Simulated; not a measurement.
Given:

End structure of a constructed model of the (111) surface of fcc Ir, (√3x√3)R30° layer of Li, one a cell, on the site that continues the host's stacking (bottom of the slab: a bare face, its two planes held):

```yaml
crystal:
  lattice:
    - [4.10580, 2.37048, 0.00000]
    - [-4.10580, 2.37048, 0.00000]
    - [0.00000, 0.00000, 29.50000]
  atoms:
    - { symbol: Ir, position: [0.00000, 0.66667, 0.27122] }
    - { symbol: Ir, position: [0.33333, 0.33333, 0.27122] }
    - { symbol: Ir, position: [0.66667, 0.00000, 0.27122] }
    - { symbol: Ir, position: [0.00000, 0.33333, 0.34698] }
    - { symbol: Ir, position: [0.33333, 0.00000, 0.34698] }
    - { symbol: Ir, position: [0.66667, 0.66667, 0.34698] }
    - { symbol: Ir, position: [0.00000, 0.99981, 0.42208] }
    - { symbol: Ir, position: [0.33315, 0.66667, 0.42208] }
    - { symbol: Ir, position: [0.66685, 0.33352, 0.42208] }
    - { symbol: Ir, position: [0.00000, 0.66667, 0.49818] }
    - { symbol: Ir, position: [0.33333, 0.33333, 0.49810] }
    - { symbol: Ir, position: [0.66667, 0.00000, 0.49810] }
    - { symbol: Ir, position: [0.00000, 0.33557, 0.57370] }
    - { symbol: Ir, position: [0.33110, 0.99776, 0.57370] }
    - { symbol: Ir, position: [0.66890, 0.66667, 0.57370] }
    - { symbol: Ir, position: [0.00000, 0.00458, 0.64843] }
    - { symbol: Ir, position: [0.33791, 0.66667, 0.64843] }
    - { symbol: Ir, position: [0.66209, 0.32875, 0.64843] }
    - { symbol: Li, position: [0.00000, 0.66667, 0.71805] }
```

Model: 19-atom slab, 13.5 Å thick at the start with caps and adatoms (thin: gaps and levels are the slab's own), 9x9x1 mesh, Fermi-Dirac 0.1 eV, dipole correction, 6 atoms held, the rest relaxed; start symmetry kept, larger cells not searched; no spin, no spin-orbit, no U. It is one candidate, not shown to be the stable structure of the face.

Task: What work function of the top face does the program with PBE give?

Result: 1.93 eV
